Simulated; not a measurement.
Start of a relaxation of (Ga,In)(As,Sb) alloy cell Ga8In8As9Sb7 (zinc blende start), prepared with a machine-learned potential:

```yaml
crystal:
  lattice:
    - [-6.17310, 6.17327, 6.17280]
    - [6.17191, -6.17127, 6.16961]
    - [6.17211, 6.17028, -6.17080]
  atoms:
    - { symbol: Ga, position: [0.00981, 0.26354, 0.74882] }
    - { symbol: Ga, position: [0.99630, 0.49809, 0.49930] }
    - { symbol: Ga, position: [0.99045, 0.73348, 0.24169] }
    - { symbol: In, position: [0.24310, 0.97942, 0.74725] }
    - { symbol: Ga, position: [0.00451, 0.00664, 0.01193] }
    - { symbol: In, position: [0.23126, 0.24892, 0.48147] }
    - { symbol: In, position: [0.24448, 0.49835, 0.24652] }
    - { symbol: In, position: [0.49649, 0.76485, 0.74960] }
    - { symbol: Ga, position: [0.24545, 0.74057, 0.99112] }
    - { symbol: Ga, position: [0.50293, 0.99166, 0.49624] }
    - { symbol: Ga, position: [0.50198, 0.26028, 0.27028] }
    - { symbol: Ga, position: [0.76004, 0.50385, 0.73945] }
    - { symbol: In, position: [0.49749, 0.51836, 0.01604] }
    - { symbol: In, position: [0.73953, 0.73326, 0.49015] }
    - { symbol: In, position: [0.76177, 0.00499, 0.25575] }
    - { symbol: In, position: [0.77266, 0.25625, 0.01526] }
    - { symbol: As, position: [0.23566, 0.50175, 0.99398] }
    - { symbol: As, position: [0.23259, 0.72493, 0.74367] }
    - { symbol: Sb, position: [0.24563, 0.98694, 0.48497] }
    - { symbol: Sb, position: [0.50458, 0.25318, 0.01774] }
    - { symbol: As, position: [0.24989, 0.24652, 0.23860] }
    - { symbol: Sb, position: [0.51024, 0.50214, 0.74726] }
    - { symbol: As, position: [0.49682, 0.75169, 0.49424] }
    - { symbol: As, position: [0.76199, 0.99892, 0.00329] }
    - { symbol: Sb, position: [0.49135, 0.99639, 0.24354] }
    - { symbol: Sb, position: [0.75382, 0.25116, 0.74202] }
    - { symbol: As, position: [0.75529, 0.49068, 0.49671] }
    - { symbol: Sb, position: [0.00148, 0.75003, 0.99970] }
    - { symbol: As, position: [0.76537, 0.75495, 0.25627] }
    - { symbol: Sb, position: [0.99304, 0.01041, 0.75780] }
    - { symbol: As, position: [0.99721, 0.26580, 0.50822] }
    - { symbol: As, position: [0.00677, 0.51202, 0.27112] }
```

Level of theory: PBE (plane waves to 420 eV, PAW). Scalar-relativistic, without spin–orbit coupling. Its k-point mesh 3×3×3, Fermi–Dirac width 0.01 eV.

Held fixed: nothing of the cell; free forces relaxed under 0.03 eV/Å.

**Question.** What does it relax into, and how much energy is released?

**Answer.** The energy falls by 0.157 eV, and the end has space group P1.

```yaml
crystal:
  lattice:
    - [-6.17791, 6.15994, 6.16222]
    - [6.17749, -6.16886, 6.17073]
    - [6.17473, 6.16568, -6.17115]
  atoms:
    - { symbol: Ga, position: [0.01108, 0.26787, 0.74861] }
    - { symbol: Ga, position: [0.99489, 0.49830, 0.50240] }
    - { symbol: Ga, position: [0.98903, 0.73247, 0.24568] }
    - { symbol: In, position: [0.24462, 0.98275, 0.75251] }
    - { symbol: Ga, position: [0.00621, 0.00998, 0.01100] }
    - { symbol: In, position: [0.23825, 0.24771, 0.48656] }
    - { symbol: In, position: [0.24381, 0.50244, 0.24671] }
    - { symbol: In, position: [0.50272, 0.76356, 0.75084] }
    - { symbol: Ga, position: [0.24133, 0.73751, 0.98654] }
    - { symbol: Ga, position: [0.49925, 0.98727, 0.49183] }
    - { symbol: Ga, position: [0.49706, 0.25431, 0.26499] }
    - { symbol: Ga, position: [0.75525, 0.49970, 0.73516] }
    - { symbol: In, position: [0.50001, 0.51146, 0.00861] }
    - { symbol: In, position: [0.74318, 0.74050, 0.49429] }
    - { symbol: In, position: [0.76417, 0.00490, 0.25644] }
    - { symbol: In, position: [0.76829, 0.25662, 0.01569] }
    - { symbol: As, position: [0.23987, 0.50460, 0.99182] }
    - { symbol: As, position: [0.23589, 0.72958, 0.74668] }
    - { symbol: Sb, position: [0.24548, 0.98418, 0.48856] }
    - { symbol: Sb, position: [0.50289, 0.25097, 0.01777] }
    - { symbol: As, position: [0.24878, 0.24850, 0.24123] }
    - { symbol: Sb, position: [0.51130, 0.50249, 0.74543] }
    - { symbol: As, position: [0.49705, 0.75480, 0.49456] }
    - { symbol: As, position: [0.76814, 0.00509, 0.00755] }
    - { symbol: Sb, position: [0.48921, 0.99234, 0.24154] }
    - { symbol: Sb, position: [0.75162, 0.24976, 0.73991] }
    - { symbol: As, position: [0.74805, 0.48940, 0.49566] }
    - { symbol: Sb, position: [0.99696, 0.74715, 0.99745] }
    - { symbol: As, position: [0.76305, 0.75224, 0.25467] }
    - { symbol: Sb, position: [0.99703, 0.01491, 0.75969] }
    - { symbol: As, position: [0.00223, 0.26605, 0.50894] }
    - { symbol: As, position: [0.00327, 0.51061, 0.27066] }
```
